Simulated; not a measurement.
Starting structure for CH4 on graphene, one in a 3x3 cell, started with its carbon above the point midway between a ring centre and a C atom of the sheet.

```xyz
23
Lattice="7.3995 0.0000 0.0000 -3.6997 6.4081 0.0000 0.0000 0.0000 19.0000" Properties=species:S:1:pos:R:3 pbc="T T T"
C      0.0000     1.4240     9.5000
C     -1.2332     3.5601     9.5000
C     -2.4665     5.6961     9.5000
C      2.4665     1.4240     9.5000
C      1.2332     3.5601     9.5000
C      0.0000     5.6961     9.5000
C      4.9330     1.4240     9.5000
C      3.6997     3.5601     9.5000
C      2.4665     5.6961     9.5000
C      1.2332     0.7120     9.5000
C      0.0000     2.8481     9.5000
C     -1.2332     4.9841     9.5000
C      3.6997     0.7120     9.5000
C      2.4665     2.8481     9.5000
C      1.2332     4.9841     9.5000
C      6.1662     0.7120     9.5000
C      4.9330     2.8481     9.5000
C      3.6997     4.9841     9.5000
C     -0.6166     1.7800    11.7400
H      0.4134     1.7800    11.3800
H     -1.1316     2.6720    11.3800
H     -1.1316     0.8880    11.3800
H     -0.6166     1.7800    12.8300
```

Computed with PBE with D3(BJ) dispersion (plane waves to 420 eV, PAW).

Slab: 23 atoms; k 4x4x1, smearing 0.05 eV, dipole-corrected; 1 atoms held, the rest relaxed; no symmetry held; no spin, no spin-orbit, no U. Held atoms (counted from 1): 5.

Which atoms move most when this structure relaxes, how far, and what energy is gained?

the energy falls by 1.84 eV. At the end no host atom lies within bonding distance. In D3-corrected PBE it is, or lies within 0.03 eV of, the lowest of the starts that converged. Moves over a fifth of the largest (Å, atoms counted from 1):

| atom | Δx | Δy | Δz |
|---|---|---|---|
| H20 | 0.09 | 0.01 | 1.24 |
| H22 | 0.20 | -0.17 | 1.21 |
| C19 | 0.06 | -0.08 | 1.16 |
| H23 | -0.03 | 0.02 | 1.16 |
| H21 | 0.00 | -0.19 | 1.03 |

Path of the relaxation:

| step | E − E_final (eV) | largest force component (eV/Å) |
|---|---|---|
| 1 | 1.841 | 2.890 |
| 2 | 0.733 | 0.617 |
| 4 | 0.185 | 0.561 |
| 5 | 0.083 | 0.378 |
| 6 | 0.028 | 0.136 |
| 7 | 0.005 | 0.068 |
| 9 | 0.000 | 0.012 |
| 10 | 0.000 | 0.012 |
